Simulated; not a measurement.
Ru on the Al site in RuAl (Pm-3m) (start: the Al site; 54-site cell, 4×4×4 shifted sampling), Ru-rich (Δμ(Al) = -1.28 eV, Δμ(Ru) = 0.00 eV; only phases computed here count, gases as isolated molecules at 0 K). Level of theory: PBE, PAW (plane waves to 420 eV). In charge state 0 (not spin-polarised) the formation energy is 0.91 eV. The crystal has 3.69 × 10^22 Al sites per cm³.

Q: Estimate the equilibrium concentration at 1300 K in the dilute limit, leaving out vibrational entropy and degeneracy.

A: kT = 0.1120 eV; c = N exp(−E_f / kT) = 3.69 × 10^22 × exp(−8.1) ≈ 1 × 10^19 cm^-3. An error of 0.2 eV in E_f moves this by a factor of 6.
